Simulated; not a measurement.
What isotropic strain −5.84 % does to NbAs

Start from NbAs (space group I4_1md, No. 109; a = 3.458 Å, c = 11.764 Å; relaxed with 0.1 eV smearing).

Perturbation: an isotropic linear strain of −5.84 %; the atoms relax in the strained cell.

Computed with DFT with r2SCAN, PAW potentials and a 500 eV plane-wave cutoff, no spin-orbit coupling. Γ-centred 23×23×23 mesh, Fermi–Dirac width 0.1 eV.

```tsv
quantity	base	changed	shift
volume per atom	17.59 Å³	14.68 Å³	-2.905 Å³
shortest interatomic distance	2.624 Å	2.474 Å	-0.150 Å
energy relative to the base (free energy F)	0 meV/atom	+0.355 eV/atom	+0.355 eV/atom
pressure (mean of the normal stresses, compression positive)	0.0 GPa	46.0 GPa	+46.0 GPa
band gap	zero	zero	–
```

Whether these cells are dynamically stable was not tested. All final runs are without spin polarisation. NbAs is a Weyl semimetal, so the zero gap of the unstrained crystal is a property of the material; the Weyl points themselves need spin-orbit coupling, which is left out here.
